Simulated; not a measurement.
**MoSi2, response to strain**

Consider MoSi2 (space group I4/mmm, No. 139).

```xyz
3
Lattice="-1.6085 1.6085 3.9365 1.6085 -1.6085 3.9365 1.6085 1.6085 -3.9365" Properties=species:S:1:pos:R:3 pbc="T T T"
Mo     0.0000     0.0000     0.0000
Si     0.0000     0.0000     2.6384
Si     0.0000     0.0000     5.2347
```

Cartesian axes are those of the cell as printed.

Strains are applied to the cell and any free atomic positions relax; under biaxial strain the out-of-plane vector relaxes too; under stress the whole cell relaxes.

Computed with PBE, PAW, 420 eV (no SOC).

Candidates:
(a) uniaxial strain ε_xx = −4.31 %
(b) uniaxial strain ε_yy = −2.47 %
(c) biaxial strain −3.56 %, plane normal [001], relaxed out of plane
(d) uniaxial stress, 1 GPa compression along x
(e) uniaxial stress, 8 GPa tension along z

Notes on the quantities. energy relative to the base: free energy F.

Task: Order them by energy relative to the base, lowest first.

Result: (d) uniaxial stress, 1 GPa compression along x (+0.1 meV/atom), (e) uniaxial stress, 8 GPa tension along z (+6.5 meV/atom), (b) uniaxial strain ε_yy = −2.47 % (+11 meV/atom), (a) uniaxial strain ε_xx = −4.31 % (+33 meV/atom), (c) biaxial strain −3.56 %, plane normal [001], relaxed out of plane (+55 meV/atom)

Without a gap, meshes like the base's 20×20×20 leave anisotropic stresses uncertain by several tenths of a GPa, and small strain energies with them. Stability under load was not tested beyond the relaxation. All final runs are without spin polarisation.
